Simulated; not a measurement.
## By hand: formation energy of Mo2GeN (P6₃/mmc) from the elements

We look at the formation energy of Mo2GeN (P6₃/mmc) from the elements. Reaction: Ge (diamond) + 2 Mo (bcc) + 1/2 N2 (gas) → Mo2GeN (P6₃/mmc). A negative value means that the right-hand side lies lower. The value is per atom of the solid.

Mo2GeN (P6₃/mmc), 8 atoms in the cell; this is a structure built by hand that this text hasn't matched to a measured one; spin state with PBE: run without spin. Conventional cell: a = b = 3.2123 Å, c = 12.1131 Å, α = β = 90.00°, γ = 120.00°.

The program with PAW potentials; structures come from PBE relaxations, nuclei static, no net charge. The program runs with its default PAW set. Other levels take these structures. The lattices are those relaxed with PBE, so at other levels the solids can be strained, which adds to the spread. A dispersion term (D3(BJ), or D4 for r2SCAN) was computed beside these levels and is taken off wherever the name lacks it. The d electrons get no Hubbard U.

Total energies of the cells in eV, at zero smearing width. They compare only within one column; the weights balance every element.

```
cell              atoms  weight           PBE        PBEsol
----------------  -----  ------  ------------  ------------
Mo2GeN (P6₃/mmc)      8      +1  -29182.70981  -28855.42063
Ge (diamond)          2      −1   -8589.96473   -8506.97249
Mo (bcc)              1      −4   -4956.02195   -4897.45825
N2 (gas)              2      −1    -768.02626    -756.94351
```

PBE: (-29182.70981) − (-8589.96473) − 4 × (-4956.02195) − (-768.02626) = -0.631 eV; dividing by 8 atoms gives -0.08 eV/atom.

PBEsol: (-28855.42063) − (-8506.97249) − 4 × (-4897.45825) − (-756.94351) = -1.672 eV; dividing by 8 atoms gives -0.21 eV/atom.

What follows from the PBE value: A formula unit of Mo2GeN has 4 atoms, so it forms with -0.0789 × 4 = -0.316 eV, or -30.5 kJ/mol at 96.485 kJ/mol per eV.
